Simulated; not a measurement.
Consider KNbO3 (space group P4mm, No. 99).

```
KNbO3
1.0
    3.97534     0.00000     0.00000
    0.00000     3.97534     0.00000
    0.00000     0.00000     4.10753
Nb K O
1 1 3
Cartesian
  1.98767   1.98767   1.85812
  0.00000   0.00000   3.84161
  1.98767   1.98767   3.70333
  1.98767   0.00000   1.67746
  0.00000   1.98767   1.67746
```

Cartesian axes are those of the cell as printed.

Calculations: r2SCAN (plane waves to 500 eV, PAW, no spin-orbit coupling).

The change: the cell is compressed by 4.47 % along z with no lateral relaxation; the atoms relax in the strained cell.

Predict the stress tensor and what it implies for the stiffness.

Stress of the strained cell less that of the base (GPa, compression positive):
```
   4.25    0.00    0.00
   0.00    4.25    0.00
   0.00    0.00   10.31
```

Then −Δσ_ii/ε with ε = -0.0447 gives secant stiffness values (nonlinear terms included at this strain): C33 ≈ 231 GPa, C13 ≈ 95 GPa and C23 ≈ 95 GPa.

As a check, the harmonic strain energy −½ V₀ Δσ:ε is 19 meV/atom; the computed energy rise is 16 meV/atom.

Whether these cells are dynamically stable was not tested. This is not the structure that KNbO3 has at room temperature and ambient pressure.

The program is a first-principles code.
